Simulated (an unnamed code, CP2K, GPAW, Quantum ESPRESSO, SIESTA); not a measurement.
**Code comparison for the (110) slab of BaTiO3 (cut from a parent of space group no. 99; 10 atoms in the cell)**

Self-consistent single point, at a second geometry (lattice scaled in the plane by 0.98). First geometry:

```xyz
10
Lattice="4.1027 0.0000 0.0000 0.0000 5.6433 0.0000 0.0000 0.0000 18.2324" Properties=species:S:1:pos:R:3 pbc="T T T"
Ba     1.6424     0.6554     8.3667
Ba     1.7124     3.5302    11.2098
Ti     3.6356     3.4720     8.3853
Ti     3.6759     0.7496    11.2250
O      3.8925     2.0461     7.0868
O      3.8799     4.9599     7.0046
O      1.8365     3.4912     8.4027
O      3.7809     4.9385     9.9174
O      3.9262     2.2916     9.8035
O      1.8851     0.6709    11.1711
```

Shared settings, as the unnamed code writes them: kpoints.mp_grid.grid = 3 3 1; scf.occupations.method = fermi_dirac; scf.occupations.width = 0.1 eV. Potentials and cutoffs stand in the table.

```json
[
 {"code": "SIESTA", "model": "GGA PBE, numerical atomic orbitals TZP, PseudoDojo PBE standard norm-conserving potentials (rewritten from UPF to PSML)", "ΔF from the first geometry (meV/atom)": "22.4", "largest force (eV/Å)": "6.934", "cutoff": "grid 350 Ry"},
 {"code": "unnamed code", "model": "PBE, PAW files", "ΔF from the first geometry (meV/atom)": "16.8", "largest force (eV/Å)": "6.757", "cutoff": "420 eV"},
 {"code": "Quantum ESPRESSO", "model": "PBE, PseudoDojo standard norm-conserving (PBE) pseudopotentials", "ΔF from the first geometry (meV/atom)": "15.5", "largest force (eV/Å)": "6.736", "cutoff": "85 Ry"},
 {"code": "GPAW", "model": "PBE, GPAW PAW datasets PBE (gpaw-data 1.0.1)", "ΔF from the first geometry (meV/atom)": "21.8", "largest force (eV/Å)": "6.825", "cutoff": "950 eV"},
 {"code": "CP2K", "model": "PBE, GPW, DZVP-MOLOPT-SR-GTH basis, GTH-PBE potentials (GTH_POTENTIALS)", "ΔF from the first geometry (meV/atom)": "24.6", "largest force (eV/Å)": "–", "cutoff": "grid 600 Ry"}
]
```

Size of the force on each atom (eV/Å): Sizes of forces hide their directions.

| code | Ba1 | Ba2 | Ti3 | Ti4 | O5 | O6 | O7 | O8 | O9 | O10 |
|---|---|---|---|---|---|---|---|---|---|---|
| SIESTA | 2.691 | 0.411 | 6.934 | 4.823 | 2.215 | 2.275 | 1.893 | 3.227 | 6.060 | 2.286 |
| unnamed code | 2.909 | 1.134 | 6.757 | 4.845 | 2.029 | 2.179 | 2.216 | 3.255 | 5.919 | 2.440 |
| Quantum ESPRESSO | 2.909 | 1.156 | 6.736 | 4.868 | 2.053 | 2.200 | 2.210 | 3.256 | 5.902 | 2.419 |
| GPAW | 2.916 | 0.989 | 6.825 | 4.784 | 1.946 | 2.112 | 2.282 | 3.216 | 5.985 | 2.531 |

A dash marks a value that a program does not give, or that is left out as unsure.

On the unnamed code's run: spin polarisation is off, so a magnetic state, if there is one, cannot be reached. The two faces of this cut differ, and no dipole correction was used.

The spread over the programs that give each value: ΔF from the first geometry within 9.1 meV/atom; largest force within 0.198 eV/Å.

SIESTA and CP2K use small atom-centred bases, whose incompleteness enters pressures, forces and empty levels differently from a plane-wave cutoff. In the force vectors, SIESTA (by 0.884) and GPAW (by 0.183) lie more than 0.08 eV/Å from the median of the plane-wave programs.

The shared mesh is coarse (it stands for a supercell whose shortest vector is 12 Å), so the values are not converged in it.

The starting cell comes from a database of computed structures (which also holds hypothetical and non-ambient phases and stackings), without a prior relaxation at this level. The slab is cut from that crystal, and its faces are unrelaxed. Its atoms were displaced at random. For this run, on top of that: lattice scaled in the plane by 0.98.

Keys are those of the unnamed code.
